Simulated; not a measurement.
A geometry from early in the relaxation of monolayer GaSe under +6 % biaxial strain.

Host crystal: monolayer GaSe, with a band gap (PBE, scalar-relativistic without spin-orbit coupling).

```xyz
4
Lattice="4.0430 0.0000 0.0000 -2.0215 3.5014 0.0000 0.0000 0.0000 24.0000" Properties=species:S:1:pos:R:3 pbc="T T T"
Ga     0.0000     2.3342    13.2342
Ga     0.0000     2.3342    10.7658
Se     2.0215     1.1671    14.4063
Se     2.0215     1.1671     9.5937
```

Model: 4-atom slab, 12x12x1 mesh, Fermi-Dirac 0.025 eV, dipole correction, one frame; held to the start's symmetry, so lower structures may exist; no spin, no spin-orbit, no U.

**Question.** Which of the free atoms feel forces over three tenths of the largest with PBE, and what are they?

**Answer.** 

```csv
atom,Fx (eV/Å),Fy,Fz
Ga1,0.00,0.00,0.65
Ga2,0.00,0.00,-0.65
Se3,0.00,0.00,-0.60
Se4,0.00,0.00,0.60
```
